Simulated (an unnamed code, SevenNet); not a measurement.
For Li2CN2 (I4/mmm, No. 139, 5 atoms in the cell; start mp-9610), the machine-learned potential SevenNet-0 (trained on PBE and PBE+U data) gives:

lattice parameter a: 3.714 Å
c axis length: 8.761 Å

Q: What does PBEsol (plane waves, PAW; the unnamed code) give for the same quantities?

A: 
- lattice constant a: 3.661 Å (drops by 1.4 %)
- lattice parameter c: 8.686 Å (shrinks by 0.9 %)

Changes are worked out from the printed values.

Unless a cell is named, each level is at its own relaxed cell (SevenNet-0 12.08, PBEsol 11.64 Å³/atom).

Caveats: the relaxation could not lower the start's symmetry, so the cell can be a saddle point above a distorted one (SevenNet-0, PBEsol). The unnamed code's density-functional and Hartree–Fock values are scalar-relativistic unless marked +SOC, with PAW data made under PBE.

A start named mp-… is a Materials Project structure, which need not be a measured phase.
